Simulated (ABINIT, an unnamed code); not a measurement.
An ABINIT input for a self-consistent single point of CaMg3 (P-6m2, 4 atoms in the cell) (DFT, PBEsol, plane waves, norm-conserving pseudopotentials (PseudoDojo nc-sr-04 PBEsol standard)):

```
# CaMg3, PseudoDojo nc-sr-04 PBEsol standard
pp_dirpath "./"
pseudos "Ca.upf, Mg.upf"
acell 3*1.0
rprim
         6.3133644097   -0.0000002838    0.0000000000
        -3.1566819591    5.4675341040    0.0000000000
         0.0000000000    0.0000000000   20.1502743888
natom 4
ntypat 2
znucl 20 12
typat 1 2 2 2
xcart
         0.0000000000    0.0000000000   10.0751371944
         0.0000000000    0.0000000000    0.0000000000
         3.1566822868    1.8225111788   15.4058922840
         3.1566822868    1.8225111788    4.7443821048
ecut 84 Ry
occopt 7
tsmear 0.00367493
nband 27
kptopt 1
ngkpt 9 9 3
nshiftk 1
shiftk 0 0 0
nstep 100
tolvrs 1.0e-11
prtwf 0
prtden 0
```

Task: Write the same calculation as an input for the unnamed code.

Result: This is the input that was run; spellings and numerical settings could be chosen otherwise.

Unnamed-code input:
```yaml
# CaMg3
crystal:
  lattice:
    - [3.340889, 0.000000, 0.000000]
    - [-1.670444, 2.893294, 0.000000]
    - [0.000000, 0.000000, 10.663066]
  atoms:
    - { symbol: Ca, position: [0.000000, 0.000000, 0.500000] }
    - { symbol: Mg, position: [0.000000, 0.000000, 0.000000] }
    - { symbol: Mg, position: [0.666667, 0.333333, 0.764550] }
    - { symbol: Mg, position: [0.666667, 0.333333, 0.235450] }
basis:
  ecutwfc: 420.0
kpoints:
  mp_grid: { grid: [9, 9, 3] }
hamiltonian:
  xc: pbesol
  pseudopotentials: { paw: { folder: ./paw }, kind: paw }
scf:
  occupations: { method: gaussian, width: 0.1 }
output:
  forces: true
  eigenvalues: true
  stress: true
```

Basis settings and potentials, where a program has them, do not carry over. This input uses DFT, PBEsol, plane waves, PAW files made with PBE. Both were run: pressure 1.15 GPa in ABINIT and 1.15 in the unnamed code; largest force 0.001 eV/Å in ABINIT and 0.003 in the unnamed code. The unnamed code's pressure is the one without its finite-basis correction.

On the unnamed code: the starting cell comes from a database of computed structures (which also holds hypothetical and non-ambient phases and stackings), without a prior relaxation at this level. For this run, on top of that: lattice scaled by 0.98.

On ABINIT: the starting cell comes from a database of computed structures (which also holds hypothetical and non-ambient phases and stackings), without a prior relaxation at this level. For this run, on top of that: lattice scaled by 0.98.
